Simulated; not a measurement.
## A computed series for LaAlO3: pressure series

Start from LaAlO3 (space group R-3c, No. 167; a = 5.353 Å, c = 13.048 Å (hexagonal axes)).

Cell and atoms are relaxed at each pressure. Up to 30 GPa the structure stays R-3c; at 45 and 60 GPa it relaxes to the cubic perovskite (Pm-3m), so no hexagonal a is listed there.

Level of theory: PBEsol, PAW, 420 eV (no spin-orbit coupling), earlier PAW set.

```csv
change,band gap,lattice parameter a
base,3.94 eV,5.353 Å
pressure −2 GPa,3.95 eV,5.372 Å
pressure −1 GPa,3.94 eV,5.362 Å
pressure 1.8 GPa,[?],[?]
pressure 4.2 GPa,3.90 eV,5.315 Å
pressure 9 GPa,3.86 eV,[?]
pressure 18 GPa,3.75 eV,[?]
pressure 30 GPa,3.61 eV,5.136 Å
pressure 45 GPa,3.58 eV,–
pressure 60 GPa,3.57 eV,–
```

### Question
Fill in the withheld entries from the trend.

### Answer

- pressure 1.8 GPa, band gap: 3.92 eV
- pressure 1.8 GPa, lattice parameter a: 5.336 Å
- pressure 9 GPa, lattice parameter a: 5.276 Å
- pressure 18 GPa, lattice parameter a: 5.211 Å

Load acts through the strain it causes; cell and atoms are relaxed under it. No phonon test of stability was made. Other competing high-pressure phases were not computed.
